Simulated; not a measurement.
System: Cu vacancy in Cu3Pt (Pm-3m) (neutral cell). The step: one Cu atom jumps into the vacancy from a nearby Cu site; the atom moves 2.59 Å along (0.49, -0.49, 0.00) of the unit cell; the moving atom starts with neighbours 2 Cu at 2.61, 2 Cu at 2.64, 2 Cu at 2.64, Cu at 2.66; 2 Pt at 2.61, 2 Pt at 2.64 Å and ends with 2 Cu at 2.61, 2 Cu at 2.64, 2 Cu at 2.64, Cu at 2.66; 2 Pt at 2.61, 2 Pt at 2.64 Å. A PBE band (plane-wave PAW, a 2×2×2 k-point mesh shifted by half a step, 32 host sites, 17 SCF runs with any check of the saddle's order, static, no finite-size correction) gives a forward barrier of 0.83 eV. The saddle point's order was not checked, and it lies on a symmetry element of the cell, where a band can be held. Forms of the defect that were not tried may lie lower.

Single points at the band's start and saddle point can refine it. Rough cost of one point, in units of the band's mean SCF on the same machine:

```json
[
 {"Level": "PBE, a 4×4×4 k-point mesh shifted by half a step", "Cost of one point": "about 8"},
 {"Level": "r2SCAN at 500 eV, a 2×2×2 k-point mesh shifted by half a step", "Cost of one point": "about 3"}
]
```

**Question.** Which of these move the barrier by more than 0.1 eV, and how far does each move it?

**Answer.** Not one does. PBE, a 4×4×4 k-point mesh shifted by half a step: -0.07 eV; r2SCAN at 500 eV, a 2×2×2 k-point mesh shifted by half a step: -0.03 eV. Each functional is compared with PBE at the same k-points.

The program is an electronic-structure code.
